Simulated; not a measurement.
Mg on the 1x1 (0001) surface of hexagonal WC (cut with top plane W), one in a 2x1 cell, energies for each (14.8 Å²). Energies are against an atom of hcp Mg, without zero-point or thermal terms; each row is named by its start.

All values below come from PBE (plane waves to 420 eV, PAW).

Slab: 15 atoms, 8.4 Å thick at the start under the adsorbate (thin: gaps and levels are the slab's own); k 6x12x1, smearing 0.1 eV, dipole-corrected; 6 atoms held, the rest relaxed; each run with such symmetry as its start has; no spin, no spin-orbit, no U, no dispersion correction.

A negative adsorption energy means that the adsorbate is more stable on the surface than in its reference. Heights count from the host atoms within 0.3 Å of the top one.

```json
[
 {"starting site": "top W", "E_ads (eV)": "-0.33", "height (Å)": "2.46", "nearest host atom (Å)": "W 2.85", "bonded to": "2 W", "Δ work function (eV)": "-1.19", "lateral drift (Å)": "2.5"},
 {"starting site": "over C at depth 1.4 Å", "E_ads (eV)": "-0.33", "height (Å)": "2.45", "nearest host atom (Å)": "W 2.85", "bonded to": "2 W", "Δ work function (eV)": "-1.19", "lateral drift (Å)": "0.8"},
 {"starting site": "hollow W-W-W", "E_ads (eV)": "-0.33", "height (Å)": "2.46", "nearest host atom (Å)": "W 2.85", "bonded to": "2 W", "Δ work function (eV)": "-1.19", "lateral drift (Å)": "0.9"},
 {"starting site": "bridge W-W (span 2.9 Å)", "E_ads (eV)": "-0.33", "height (Å)": "2.46", "nearest host atom (Å)": "W 2.85", "bonded to": "2 W", "Δ work function (eV)": "-1.19", "lateral drift (Å)": "0.0"}
]
```
